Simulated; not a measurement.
Amorphous Zr₂₀O₄₂Ti

It comes from a melt-quench run on a machine-learned potential (CHGNet), relaxed afterwards by DFT. O atoms were pushed apart under 1.9 Å during the dynamics, to hinder bonds among them. The hot cell started wider than the set density and was brought back towards it in steps. It is the lowest in DFT energy of 2 quenches. It is a model cell: composition and starting density were chosen by hand, and all elements were melted together. No dispersion term was used. Cycles of charging and discharging annealed it further.

Methods: PBE, scalar-relativistic without spin-orbit coupling; r2SCAN, scalar-relativistic without spin-orbit coupling; HSE06, scalar-relativistic without spin-orbit coupling. Geometry, pressure, stress and energy are those of the PBE run. Its sampling: a 2×2×2 Γ-centred mesh; Fermi-Dirac width 0.02 eV; no spin polarisation. Other functionals are single points at the zone centre (r2SCAN at 500 eV; exact exchange cut at the cell's faces), free to take moments where seeds were set. At PBE the levels at the empty edge of the gap are localised (band-tail or defect states).

| Quantity | Result |
|---|---|
| Number of atoms in the cell | 63 |
| Density (volume relaxed, without dispersion) | 5.19 g/cm³ |
| Volume per atom | 87.3 bohr³ |
| Pressure on a 2×2×2 Γ-centred mesh | 0.85 GPa |
| Largest force and stress component on that mesh (the relaxation ran on the zone centre alone) | 0.10 eV/Å and 2.0 GPa |
| Energy relative to monoclinic ZrO2 + anatase TiO2 (lowest mix at this level among the phases computed, not always the ambient ones) | 0.151 eV/atom |
| Level gap on a 2×2×2 Γ-centred mesh (PBE) | 3.37 eV |
| Level gap at the zone centre (PBE) | 3.44 eV |
| Level gap at the zone centre (r2SCAN) | 3.83 eV |
| Level gap at the zone centre (HSE06) | 5.09 eV |

Neighbours within Zr-Zr 3.41 Å, Zr-O 2.56 Å, Zr-Ti 3.27 Å, O-O 1.58 Å, O-Ti 2.49 Å, Ti-Ti 3.12 Å count as bonded. Two cations that share two anions don't count as bonded, nor two that share one unless they lie closer than Zr-Zr 3.32 Å, Zr-Ti 3.18 Å, Ti-Ti 3.04 Å.

```
Item                                                                      Result
---------------------------------  ---------------------------------------------
Mean coordination of Zr by anions  6.20 (4 with 5, 9 with 6, 6 with 7, 1 with 8)
Mean coordination of O                      3.07 (2 with 2, 35 with 3, 5 with 4)
Mean coordination of Ti by anions                                5.00 (1 with 5)
Mean Zr-O bond                             2.143 Å (spread 0.103 Å, 124 counted)
Mean O-Ti bond                               1.924 Å (spread 0.087 Å, 5 counted)
```

Its density started from a set value of 5.21 g/cm³. The quench (nominally 380 K/ps over its main leg) was far faster than any real one, so the model tends to hold more defects than a real film. A cell of this size samples the disorder only roughly. The volume was free in the relaxation, at fixed shape. Stress components on the final sampling reach 2.0 GPa. Cycles of charging lowered its energy after that relaxation.
